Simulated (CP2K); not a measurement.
Checking a run of CP2K on GeO2 (P3_121, 9 atoms in the cell). The aim is a self-consistent single point with DFT revPBE, GPW, DZVP-MOLOPT-SR-GTH basis, GTH-PBE potentials (GTH_POTENTIALS).

This input was run:

```
&GLOBAL
  PROJECT scf
  RUN_TYPE ENERGY_FORCE
  PRINT_LEVEL LOW
&END GLOBAL
&FORCE_EVAL
  METHOD Quickstep
  STRESS_TENSOR ANALYTICAL
  &DFT
    BASIS_SET_FILE_NAME BASIS_MOLOPT
    POTENTIAL_FILE_NAME GTH_POTENTIALS
    &QS
      METHOD GPW
      EPS_DEFAULT 1E-10
    &END QS
    &MGRID
      CUTOFF 450
      REL_CUTOFF 50
      NGRIDS 5
    &END MGRID
    &SCF
      SCF_GUESS ATOMIC
      EPS_SCF 1E-6
      MAX_SCF 100
      ADDED_MOS 9
      &DIAGONALIZATION
        ALGORITHM STANDARD
      &END DIAGONALIZATION
      &MIXING
        METHOD BROYDEN_MIXING
        ALPHA 0.3
        NBUFFER 12
        BETA 1.5
      &END MIXING
      &SMEAR ON
        METHOD GAUSSIAN
        SIGMA [eV] 0.01
      &END SMEAR
    &END SCF
    &KPOINTS
      SCHEME MACDONALD 5 5 4 0 0 0.125
    &END KPOINTS
    &XC
      &XC_FUNCTIONAL
        &PBE
          PARAMETRIZATION REVPBE
        &END PBE
      &END XC_FUNCTIONAL
    &END XC
    &PRINT
      &MO
        EIGENVALUES T
        OCCUPATION_NUMBERS T
        NDIGITS 8
        FILENAME mo
        &EACH
          QS_SCF 0
        &END EACH
        ADD_LAST NUMERIC
      &END MO
      &MULLIKEN OFF
      &END MULLIKEN
    &END PRINT
  &END DFT
  &SUBSYS
    &CELL
      ABC 5.04479900 5.04479781 5.74062800
      ALPHA_BETA_GAMMA 90.00000000 90.00000000 120.00000128
      PERIODIC XYZ
    &END CELL
    &COORD
      SCALED
      Ge       0.55065000     0.55065000     0.00000000
      Ge       0.44935000     0.00000000     0.33333300
      Ge       0.00000000     0.44935000     0.66666700
      O        0.30465000     0.39560000     0.75600000
      O        0.60440000     0.90905000     0.08933300
      O        0.09095000     0.69535000     0.42266700
      O        0.39560000     0.30465000     0.24400000
      O        0.90905000     0.60440000     0.91066700
      O        0.69535000     0.09095000     0.57733300
    &END COORD
    &KIND Ge
      BASIS_SET DZVP-MOLOPT-SR-GTH
      POTENTIAL GTH-PADE-q4
    &END KIND
    &KIND O
      BASIS_SET DZVP-MOLOPT-SR-GTH
      POTENTIAL GTH-PADE-q6
    &END KIND
  &END SUBSYS
  &PRINT
    &FORCES ON
    &END FORCES
    &STRESS_TENSOR ON
    &END STRESS_TENSOR
  &END PRINT
&END FORCE_EVAL
```

The program printed (abridged):

```
 GLOBAL| Method name                                                        CP2K
 GLOBAL| Project name                                                        scf
 GLOBAL| Run type                                                   ENERGY_FORCE

 TOTAL NUMBERS AND MAXIMUM NUMBERS

   [... lines left out ...]
                        eps_eigval:                                     1.00E-05
                        level_shift [a.u.]:                             0.000000
                        added MOs                                         9    0
                        Mixing method:                            BROYDEN_MIXING
                                                charge density mixing in g-space
                        Smear method:                                   GAUSSIAN
                        Smearing width (sigma) [a.u.]:                  3.67E-04
                        Accuracy threshold:                             1.00E-10
                        No outer SCF

 Extrapolation method: initial_guess

 Number of electrons:                                                         48
 Number of occupied orbitals:                                                 24
 Number of molecular orbitals:                                                33

 Number of orbital functions:                                                117
 Number of independent orbital functions:                                    117
 SCF WAVEFUNCTION OPTIMIZATION

  Step     Update method      Time    Convergence         Total energy    Change
     1 NoMix/Diag. 0.30E+00      -     1.45767267      -108.7340295999 -1.09E+02
     2 Broy./Diag. 0.30E+00      -     0.12776910       -99.3474316661  9.39E+00
     3 Broy./Diag. 0.30E+00      -     0.15309139      -105.5947947148 -6.25E+00
     4 Broy./Diag. 0.30E+00      -     0.00915698      -109.2501857965 -3.66E+00
     5 Broy./Diag. 0.30E+00      -     0.01400467      -108.5719149920  6.78E-01
     6 Broy./Diag. 0.30E+00      -     0.00216134      -108.7952759212 -2.23E-01
   [... 8 lines left out ...]
    15 Broy./Diag. 0.30E+00      -     0.00000794      -108.7330110075  2.69E-06
    16 Broy./Diag. 0.30E+00      -     0.00000296      -108.7331499425 -1.39E-04
    17 Broy./Diag. 0.30E+00      -     0.00000311      -108.7332839446 -1.34E-04
    18 Broy./Diag. 0.30E+00      -     0.00000076      -108.7333168909 -3.29E-05
  *** SCF run converged in    18 steps ***

  Overlap energy of the core charge distribution:               0.00000158326734
  Self energy of the core charge distribution:               -271.14674837117883
  Core Hamiltonian energy:                                     77.01295063181770
  Hartree energy:                                             110.35350150159418
  Exchange-correlation energy:                                -24.95302223639202
  Smearing free energy correction:                              0.00000000000000
  Fermi energy:                                                 0.08624051362139

  Total energy:                                              -108.73331689089159
  Total energy (extrapolated to sigma->0):                   -108.73331689089159

   [... lines left out ...]
 STRESS|                        x                   y                   z
 STRESS|      x       -6.96503456844E+04  -2.76890335485E+01  -4.37981959497E-01
 STRESS|      y       -2.76890335485E+01  -6.96817662586E+04   1.63686351842E-01
 STRESS|      z       -4.37981959497E-01   1.63686351842E-01  -7.19020134652E+04
 STRESS| 1/3 Trace                                            -7.04113751361E+04
```

Problem. Is this run sound? If not, what is wrong?

Solution. The run is not sound. The fault is potentials made for LDA (GTH-PADE) in a run with the GGA revPBE. A pseudopotential or PAW dataset holds the core screening of the functional that it was made with. To fix it, use the GTH-PBE potentials, which were made for PBE, the GGA that revPBE is a revision of. The run converged in 18 iterations without an error; against the sound input the pressure goes from 2.43 to -7.04 GPa, the largest force goes from 0.082 to 0.811 eV/Å and the gap on the mesh hardly changes (3.247 to 3.254 eV).

An input that runs soundly differs in these lines (not the only fix; some lines may just follow from the change or write a value another way):
```diff
-      POTENTIAL GTH-PADE-q4
+      POTENTIAL GTH-PBE-q4
-      POTENTIAL GTH-PADE-q6
+      POTENTIAL GTH-PBE-q6
```

With that input, the run converged in 18 iterations: free energy E − TS -2942.8661 eV; top of the valence band (on the code's own zero) 1.03 eV; gap on the k-point mesh 3.25 eV; pressure 2.43 GPa; largest force (vector length) 0.082 eV/Å (DFT revPBE, GPW, DZVP-MOLOPT-SR-GTH basis, GTH-PBE potentials (GTH_POTENTIALS)).

On the sound input: the starting cell comes from a database of computed structures (which also holds hypothetical and non-ambient phases and stackings), without a prior relaxation at this level. Its lattice was rescaled by a random factor within 2.5 % of one. Values carry the incompleteness of an atom-centred basis. The GTH-PBE potentials were made for PBE, not for revPBE itself, so a smaller inconsistency of the same kind remains.
